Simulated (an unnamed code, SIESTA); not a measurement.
**Code comparison for ZrVCr (Imma, 6 atoms in the cell)**

Self-consistent single point.

```
ZrVCr
1.0
   -2.50252     2.67225     3.64980
    2.50252    -2.67225     3.64980
    2.50252     2.67225    -3.64980
Zr V Cr
2 2 2
Direct
  0.12748   0.87748   0.25000
  0.87252   0.12252   0.75000
  0.50000   0.50000   0.00000
  0.00000   0.50000   0.50000
  0.50000   0.50000   0.50000
  0.50000   0.00000   0.00000
```

Shared settings, as the unnamed code writes them: kpoints.mp_grid.grid = 5 5 5; magnetization.spin_orbit = true; scf.occupations.method = gaussian; scf.occupations.width = 0.1 eV. Potentials and cutoffs stand in the table.

```
code                                                                                                                                                               model  pressure (GPa)  largest force (eV/Å)       cutoff
------  ----------------------------------------------------------------------------------------------------------------------------------------------------------------  --------------  --------------------  -----------
SIESTA  GGA PBEsol with spin-orbit coupling, numerical atomic orbitals DZP, PseudoDojo PBEsol fully relativistic norm-conserving potentials (rewritten from UPF to PSML)               –                 0.010  grid 350 Ry
unnamed                                                                                                         PBEsol with spin-orbit coupling, PAW files made with PBE           -9.78                 0.010      default
```

A dash marks a value that a program does not give, or that is left out as unsure. The unnamed code's pressure stands without the Pulay correction for its finite cutoff; with it, the pressure is -9.72 GPa.

The spread over the programs that give each value: largest force within 0.000 eV/Å.

SIESTA uses small atom-centred bases, whose incompleteness enters pressures, forces and empty levels differently from a plane-wave cutoff.

The starting cell comes from a database of computed structures (which also holds hypothetical and non-ambient phases and stackings), without a prior relaxation at this level. Its lattice was rescaled by a random factor within 2.5 % of one.

Left out of this page: Elk (not drawn, or without a comparable value).

Keys are those of the unnamed code.
